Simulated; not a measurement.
Run on In₂Sb (P6_3/mmc, 6 atoms in the cell): zone-centre phonon calculation.

Method of the run: LDA (PW92), PAW files made with PBE (plane waves).

```
CELL_PARAMETERS angstrom
      5.37990     0.00000     0.00000
     -2.68995     4.65913     0.00000
      0.00000     0.00000     6.72255
ATOMIC_POSITIONS crystal
  In 0.66667 0.33333 0.25000
  In 0.33333 0.66667 0.75000
  In 0.00000 0.00000 0.50000
  In 0.00000 0.00000 0.00000
  Sb 0.66667 0.33333 0.75000
  Sb 0.33333 0.66667 0.25000
```

Reference input (self-consistent single point, DFT, LDA (PW92), plane waves, PAW files made with PBE): kpoints.mp_grid.grid = 5 5 4; hamiltonian.xc = lda; hamiltonian.pseudopotentials = {kind: paw} (the program's default PAW files); scf.occupations.method = fermi_dirac; scf.occupations.width = 0.136 eV. This run's input differs from it in these lines:

```diff
@@ -25,6 +25,4 @@
     width: 0.136
-output:
-  forces: true
-  eigenvalues: true
-  stress: true
+phonons:
+  method: dfpt
```

The program printed (abridged):

```
SCF iter   1: F=—  HF=-34500.730631 eV  |F-HF|=—  |Δ(HF+E_count)|=         —  Δρ=1.37e-2  dr2=4.47e-1  ethr=3.10e-3  ⟨swp⟩=7.3  Hψ=6547  notcnv=0  defer=1
all-band conjugate gradients solve this SCF's bands
preconditioner: auto → Kerker (q_TF=auto, 2.420 Å⁻¹)
SCF iter   2: F=—  HF=-34500.573460 eV  |F-HF|=—  |Δ(HF+E_count)|=   1.57e-1  Δρ=7.56e-3  dr2=1.30e-1  ethr=5.45e-4  ⟨swp⟩=2.0  Hψ=3622  notcnv=0  defer=2
   [... lines left out ...]
SCF iter   7: F=—  HF=-34500.526525 eV  |F-HF|=—  |Δ(HF+E_count)|=   4.96e-6  Δρ=6.59e-6  dr2=9.84e-8  ethr=1.44e-9  ⟨swp⟩=2.0  Hψ=2556  notcnv=0  defer=4
SCF iter   8: F=—  HF=-34500.526525 eV  |F-HF|=—  |Δ(HF+E_count)|=   4.88e-9  Δρ=1.20e-6  dr2=2.76e-9  ethr=1.20e-10  ⟨swp⟩=2.1  Hψ=2179  notcnv=0  defer=4
SCF iter   9: F=—  HF=-34500.526525 eV  |F-HF|=—  |Δ(HF+E_count)|=  2.98e-10  Δρ=1.71e-7  dr2=5.78e-11  ethr=3.37e-12  ⟨swp⟩=2.1  Hψ=2689  notcnv=0  defer=4
SCF iter  10: F=-34500.526525 eV  HF=-34500.526525 eV  |F-HF|=0.00e0  |Δ(HF+E_count)|=    0.00e0  Δρ=4.45e-8  dr2=5.41e-12  ethr=1.00e-12  ⟨swp⟩=7.1  Hψ=7871  notcnv=0
SCF 1 converged in 10 iterations: F = -34500.526525 eV  dr2 = 5.41e-12
DFPT response loops at Γ: preconditioner auto → Kerker (q_TF=auto, 2.420 Å⁻¹) (partly filled bands, converged f_vac=0.000) …
Free energy (F): -34500.526525 eV
Internal energy: -34500.389813 eV  (E = F + TS)
E sigma→0 (E₀):  -34500.458169 eV
Entropy (-TS):   -0.136712 eV (-22.785 meV/atom)
Fermi energy:    9.642627 eV
--- Phonons (Γ-DFPT): 6 representative perturbations + reference, on 33 of 100 k-points (Σ response iterations 18) ---
  k mesh reduced under 2 symmetry operations, with k and −k counted as one. Each operation leaves every solved perturbation unchanged …
  ASR residual: 7.556e-5 → 0.000e0 eV/Å²; symmetrization residual: 3.007e-5 eV/Å²
  ASR residual per site (eV/Å²): 7.56e-5 7.56e-5 3.44e-5 3.44e-5 2.55e-5 2.55e-5
  Γ frequencies (cm⁻¹): -54.54 -9.22 0.00 0.00 0.00 31.81 35.23 35.23 48.16 48.16 49.70 49.70 77.58 78.77 98.60 98.60 101.57 101.57
  non-analytic LO–TO correction: not included (Born effective charges unavailable; polar crystals: no LO–TO splitting at Γ)
```

The run converged in 10 iterations. 

Summary of the result:
Free energy E − TS (on the zero of these files): -34500.5265 eV
Fermi level (on the code's own zero): 9.64 eV
Zone-centre frequencies (cm⁻¹; negative means imaginary): -55, -9, 0, 0, 0, 32, 35, 35, 48, 48, 50, 50, 78, 79, 99, 99, 102, 102

The starting cell comes from a database of computed structures (which also holds hypothetical and non-ambient phases and stackings), without a prior relaxation at this level.

Cost on one core of a shared machine: roughly 3 min.

Keys are those of the program.
